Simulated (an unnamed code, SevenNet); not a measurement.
# Ladder of methods for the enthalpy of formation of AlB2-type MgB₂

Reference value: -0.318 eV/atom (measured, 298 K, copied from a table, unchecked, no zero-point or thermal correction; as tabulated in Wang et al. (2021), doi:10.1038/s41598-021-94550-5).

| level (code) | value (eV/atom) | difference (eV/atom) |
|---|---|---|
| SevenNet-0 (SevenNet) | -0.154 | +0.164 |
| LDA (unnamed code) | -0.150 | +0.168 |
| PBE (unnamed code) | -0.131 | +0.187 |
| PBE-D3(BJ) (unnamed code) | -0.184 | +0.134 |
| rVV10 (unnamed code) | -0.110 | +0.208 |
| r²SCAN (unnamed code) | -0.182 | +0.136 |
| HSE06 (unnamed code) | -0.126 | +0.192 |

Leaving aside SevenNet-0, which is trained on DFT energies: Nearest, and alike: PBE-D3(BJ) (+0.134 eV/atom), r²SCAN (+0.136 eV/atom). Farthest off: rVV10 (+0.208 eV/atom), HSE06 (+0.192 eV/atom). No level tried lands within 0.1 eV/atom. All 6 levels lie above the reference. With so large a miss shared by all of them, part of it may lie in the measured value.

The measured value isn't corrected to a static lattice, so vibrations enter the comparison.  SevenNet-0, LDA, PBE, PBE-D3(BJ), rVV10, r²SCAN, HSE06: an element's reference phase differs from the standard state of thermochemical tables. HSE06: hybrids on metals are sensitive to the k mesh and can open a false gap. Each level is taken at its own relaxed cell, except that HSE06's boron reference is a single-point run, not relaxed with HSE06. The unnamed code's density-functional and Hartree–Fock values are scalar-relativistic unless marked +SOC, with PAW data made under PBE.

Machine-learned potentials (SevenNet-0) are trained on DFT data, which may include these solids.

Differences are worked out from the printed values.

The unnamed code is a program for electronic structure.
